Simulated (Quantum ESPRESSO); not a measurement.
# Variants of one calculation on ZrIr2 (P1, 6 atoms in the cell)

```
CELL_PARAMETERS angstrom
      0.00000     3.71867     3.71867
      3.71867     0.00000     3.71867
      3.71867     3.71867     0.00000
ATOMIC_POSITIONS crystal
  Zr 0.99913 0.00255 0.99771
  Zr 0.25487 0.24110 0.25552
  Ir 0.12405 0.62956 0.61769
  Ir 0.62028 0.62470 0.12415
  Ir 0.62609 0.12812 0.62511
  Ir 0.62558 0.62396 0.62982
```

Base run A: LDA (PZ), GBRV 1.5 ultrasoft (LDA) pseudopotentials (Quantum ESPRESSO), self-consistent single point.

Its settings: ecutwfc = 40 Ry; ecutrho = 320 Ry; occupations = smearing; smearing = methfessel-paxton; degauss = 0.0073499 Ry; potentials = {Zr: zr_lda_v1.uspp.F.UPF, Ir: ir_lda_v1.2.uspp.F.UPF}; K_POINTS = automatic 4 4 4 0 0 0; conv_thr = 1e-11 Ry; mixing_beta = 0.7.

The starting cell comes from a database of computed structures (which also holds hypothetical and non-ambient phases and stackings), without a prior relaxation at this level. Its atoms were displaced at random from the sites of space group no. 227. Spin polarisation is off. In the base run, with a pressure of about -14 GPa the cell is away from its equilibrium volume at this level.

ΔF is the free energy per atom less that of run A. 

Run A gave: pressure (GPa) -13.84; largest force (eV/Å) 0.478; k-points 36.

Runs:
- B: conv_thr: 1e-11 Ry → 7.3e-14 Ry
- C: occupations: smearing → tetrahedra_opt; smearing: methfessel-paxton → default; degauss: 0.0073499 Ry → default
- D: nbnd: default → 42
- E: degauss: 0.0073499 Ry → 0.0036749 Ry
- F: K_POINTS: automatic 4 4 4 0 0 0 → automatic 3 3 3 0 0 0
- G: ecutwfc: 40 Ry → 24 Ry; ecutrho: 320 Ry → 192 Ry

### Question
What does run D change against A?

### Answer
The free energy rises by 39.4 meV/atom, the pressure goes from -13.84 to -13.41 GPa and the largest force goes from 0.478 to 0.360 eV/Å. This is an artefact of too few bands: 42 bands just hold the cell's 84 valence electrons, so every band is forced full at every k-point, though the compound is a metal. The default in run A was 50 bands.

### Question
What does run C change against A?

### Answer
The free energy goes up by 20.2 meV/atom, the pressure goes from -13.84 to -13.56 GPa and the largest force goes from 0.478 to 0.428 eV/Å. This is an artefact of the coarse 4 4 4 mesh, on which the two ways of integrating over the Brillouin zone differ; with a dense mesh and a small smearing width they would agree.

| run | ΔF (meV/atom) | pressure (GPa) | largest force (eV/Å) | k-points |
|---|---|---|---|---|
| A | 0.00 | -13.84 | 0.478 | 36 |
| B | 0.00 | -13.84 | 0.478 | 36 |
| C | 20.2 | -13.56 | 0.428 | 36 |
| D | 39.4 | -13.41 | 0.360 | 36 |
| E | 0.09 | -13.83 | 0.476 | 36 |
| F | 0.72 | -13.63 | 0.414 | 14 |
| G | 130.4 | -22.21 | 0.487 | 36 |
